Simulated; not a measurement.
We consider MgO2H2 (P-3m1, No. 164), described by r²SCAN (PAW).

Settings: plane-wave cutoff 560 eV, 12×12×8 k mesh (along the axes of the cell as run), Fermi–Dirac smearing 0.01 eV, scalar-relativistic PAW data made under PBE.

Results at a series of volumes:

```csv
V (Å³/atom),E − E_lowest (meV/atom),P (GPa)
7.691,2.08,2.242
7.851,0.48,1.016
8.011,0.00,-0.011
8.171,0.46,-0.864
8.332,1.66,-1.512
```

### Question
Estimate the bulk modulus from the pressures at 7.851 and 8.171 Å³/atom, and compare it with a fit to all energies.

### Answer
B = −V dP/dV. Between V = 7.851 and 8.171 Å³/atom, dP/dV = (-0.864 − (1.016))/(8.171 − 7.851) = -5.88 GPa per Å³/atom; at the midpoint 8.011 Å³/atom this gives B ≈ 47.1 GPa. The third-order Birch–Murnaghan fit gives V0 = 8.007 Å³/atom, B0 = 46.4 GPa, B′ = 9.1, which lies 1 % below that estimate.

Shape and atoms are relaxed at each volume.

Note: the bulk modulus comes from volumes at which shape and atoms were relaxed.

The computed numbers hold no vibrational or temperature effects.

The program is an electronic-structure code.
